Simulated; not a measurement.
A thermal frame of CoSi2 (fluorite type), cell Co32Si64, started from the crystal [in the run: it stayed crystalline; mean temperature 1511 K (target 1470 K); density 4.71 g/cm³, volume +5 % from the start crystal's], from MD with PBE at 1470 K. Calculation: r2SCAN (plane waves, PAW).

```
Property                                          Result
-----------------  -------------------------------------
plane-wave cutoff                                 500 eV
k-points                      one point, (1/4, 1/4, 1/4)
Fermi-Dirac width                               0.127 eV
spin               not polarised; no spin-orbit coupling
```

A check of the k-sampling: on the last frame of the same run a denser mesh moved the PBE forces by 0.036 eV/Å rms, the static pressure by 0.02 GPa and the free energy by 3 meV/atom.

```
CELL_PARAMETERS angstrom
     10.91116     0.00000     0.00000
      0.00000    10.91116     0.00000
      0.00000     0.00000    10.91116
ATOMIC_POSITIONS crystal
  Si 0.11382 0.37104 0.35033
  Si 0.08997 0.14179 0.35685
  Si 0.10259 0.14393 0.10408
  Si 0.09779 0.36751 0.09157
  Si 0.34693 0.36932 0.09034
  Si 0.35564 0.14496 0.07114
  Si 0.35556 0.11647 0.32465
  Si 0.34507 0.36847 0.33421
  Co 0.98957 0.01509 0.95956
  Co 0.97707 0.27631 0.22429
  Co 0.25265 0.00230 0.17941
  Co 0.21814 0.26019 0.95835
  Si 0.09591 0.39022 0.83917
  Si 0.08960 0.11868 0.83604
  Si 0.13110 0.13321 0.59828
  Si 0.11509 0.36672 0.58790
  Si 0.35718 0.38995 0.56775
  Si 0.36707 0.11319 0.58825
  Si 0.33745 0.12231 0.84040
  Si 0.33044 0.38936 0.83170
  Co 0.98551 0.00538 0.44866
  Co 0.01328 0.23553 0.71455
  Co 0.22999 0.00695 0.70340
  Co 0.23851 0.22425 0.45774
  Si 0.12061 0.90649 0.32185
  Si 0.10217 0.62065 0.35623
  Si 0.10907 0.62805 0.06437
  Si 0.12382 0.89484 0.07395
  Si 0.34072 0.84634 0.09084
  Si 0.34447 0.62959 0.07756
  Si 0.33964 0.62260 0.33638
  Si 0.34698 0.90334 0.35279
  Co 0.98188 0.53302 0.93534
  Co 0.03807 0.74643 0.20577
  Co 0.21897 0.47525 0.22129
  Co 0.24833 0.75050 0.92955
  Si 0.11841 0.89032 0.84816
  Si 0.09140 0.63610 0.81508
  Si 0.11199 0.64523 0.59533
  Si 0.13193 0.88326 0.57428
  Si 0.38230 0.87638 0.60204
  Si 0.36466 0.61910 0.58345
  Si 0.35740 0.60915 0.82382
  Si 0.37735 0.88536 0.84334
  Co 0.01983 0.48100 0.46103
  Co 0.98725 0.76038 0.70835
  Co 0.23269 0.49758 0.69556
  Co 0.22419 0.77085 0.43703
  Si 0.62540 0.37416 0.34062
  Si 0.60306 0.12411 0.34755
  Si 0.62941 0.13560 0.09170
  Si 0.60933 0.39256 0.09491
  Si 0.86466 0.39964 0.10010
  Si 0.85639 0.14083 0.09907
  Si 0.85200 0.13304 0.34841
  Si 0.82796 0.39415 0.34225
  Co 0.47597 0.01748 0.96139
  Co 0.49243 0.24862 0.22460
  Co 0.73937 0.99206 0.20768
  Co 0.74285 0.25707 0.96956
  Si 0.61134 0.39875 0.84504
  Si 0.58597 0.15078 0.86343
  Si 0.61295 0.13417 0.60281
  Si 0.60466 0.38073 0.59734
  Si 0.90023 0.35519 0.57714
  Si 0.84555 0.12811 0.60887
  Si 0.86859 0.13518 0.82714
  Si 0.85116 0.37561 0.83676
  Co 0.49369 0.97788 0.45740
  Co 0.47631 0.27075 0.69696
  Co 0.70484 0.03230 0.76150
  Co 0.73876 0.26712 0.49745
  Si 0.61052 0.85318 0.35694
  Si 0.61640 0.66009 0.34999
  Si 0.60947 0.65786 0.11148
  Si 0.60759 0.88652 0.08115
  Si 0.87635 0.89079 0.08824
  Si 0.86418 0.64239 0.10901
  Si 0.86037 0.62855 0.36741
  Si 0.87263 0.87698 0.34416
  Co 0.49108 0.51748 0.96599
  Co 0.47542 0.75791 0.21402
  Co 0.74995 0.54268 0.21953
  Co 0.74773 0.77271 0.98998
  Si 0.63342 0.84784 0.84408
  Si 0.61557 0.63377 0.86492
  Si 0.61435 0.62718 0.59823
  Si 0.63356 0.88842 0.60741
  Si 0.86060 0.90091 0.59729
  Si 0.87251 0.60972 0.60049
  Si 0.86123 0.67031 0.85123
  Si 0.86293 0.91402 0.84493
  Co 0.48531 0.50261 0.46066
  Co 0.49958 0.74506 0.71932
  Co 0.74706 0.49513 0.72651
  Co 0.76037 0.74765 0.50212
```

Problem. Give the forces on all atoms (eV/Å), the static pressure (no kinetic part).

Solution. 
```
atom              Fx Fy Fz
----  --------------------
Si1    1.453 -2.505 -1.173
Si2     0.425 0.336 -1.471
Si3    0.092 -0.884 -0.738
Si4     0.383 1.526 -0.878
Si5     0.760 0.658 -0.083
Si6     0.474 -0.207 0.646
Si7      0.827 1.130 0.444
Si8     1.343 -0.238 0.445
Co9    -0.520 -0.489 2.356
Co10   -1.176 -1.640 0.533
Co11    -0.404 0.668 1.744
Co12     0.095 0.048 0.057
Si13   0.446 -0.335 -0.618
Si14    3.974 -0.029 0.866
Si15  -0.912 -0.630 -1.536
Si16    2.042 -0.781 0.529
Si17   -0.097 -1.667 0.643
Si18    0.474 0.918 -0.288
Si19    0.684 1.013 -0.398
Si20    1.699 -1.485 0.626
Co21    -0.631 0.009 2.045
Co22   -3.504 2.618 -1.203
Co23    1.461 -2.013 1.871
Co24     1.073 2.004 0.078
Si25   -0.800 -0.153 0.141
Si26    1.097 0.806 -1.119
Si27   0.729 -0.447 -0.134
Si28  -1.287 -1.028 -0.135
Si29    1.513 1.476 -1.033
Si30    0.700 -1.120 0.499
Si31   1.132 -0.141 -0.377
Si32   0.571 -1.541 -1.570
Co33   -1.402 -2.473 2.208
Co34    -2.312 1.094 1.034
Co35    0.685 2.598 -1.569
Co36   -1.080 -0.338 1.198
Si37  -0.262 -0.587 -1.526
Si38    2.611 -0.063 1.085
Si39   0.494 -0.591 -1.697
Si40    -1.522 0.355 0.608
Si41  -0.940 -0.239 -0.377
Si42     0.090 1.249 0.122
Si43     0.538 1.264 0.261
Si44  -0.389 -0.550 -0.657
Co45    -4.786 2.767 2.292
Co46   -1.391 2.181 -0.650
Co47    -0.792 1.401 0.142
Co48    0.265 -1.447 0.978
Si49    -3.123 0.251 0.436
Si50   0.618 -0.131 -0.108
Si51   -1.539 -0.655 0.547
Si52   0.240 -0.146 -0.033
Si53   -0.654 0.062 -1.119
Si54   0.737 -0.564 -0.128
Si55   -0.241 0.191 -0.577
Si56    3.804 -0.659 0.406
Co57    0.543 -0.432 0.939
Co58    0.018 0.813 -0.979
Co59     0.215 0.509 1.547
Co60    -0.276 0.721 0.039
Si61  -0.598 -1.520 -0.039
Si62   -0.265 1.440 -0.611
Si63   -1.163 0.092 -0.309
Si64    0.189 1.443 -0.155
Si65    -1.798 1.230 1.048
Si66    0.923 0.061 -0.665
Si67    -0.478 1.306 2.113
Si68    1.509 -0.597 0.955
Co69     0.698 2.049 1.958
Co70   -0.988 -1.229 1.928
Co71   1.451 -1.641 -2.272
Co72   0.184 -1.353 -2.293
Si73    0.834 4.123 -0.814
Si74   -0.177 -4.897 0.211
Si75   0.418 -1.691 -1.480
Si76    -1.114 0.893 0.840
Si77    0.517 -0.172 0.949
Si78    2.185 1.347 -1.763
Si79    1.152 0.190 -0.665
Si80  -0.613 -0.499 -0.754
Co81   -1.218 -0.983 1.376
Co82    -1.031 0.004 0.904
Co83   -2.537 -2.004 1.340
Co84   0.032 -1.196 -1.135
Si85   -1.528 2.629 -0.190
Si86   0.730 -0.668 -1.107
Si87   0.193 -0.928 -0.260
Si88  -1.227 -0.257 -0.252
Si89   0.979 -0.293 -0.032
Si90    0.158 -0.080 0.392
Si91  -0.342 -0.916 -0.598
Si92  -0.323 -2.337 -0.158
Co93    0.622 1.019 -1.236
Co94    -0.551 0.328 0.190
Co95   -0.306 1.702 -1.163
Co96   -0.778 0.946 -1.442
```
- static pressure (no kinetic part): -4.86 GPa
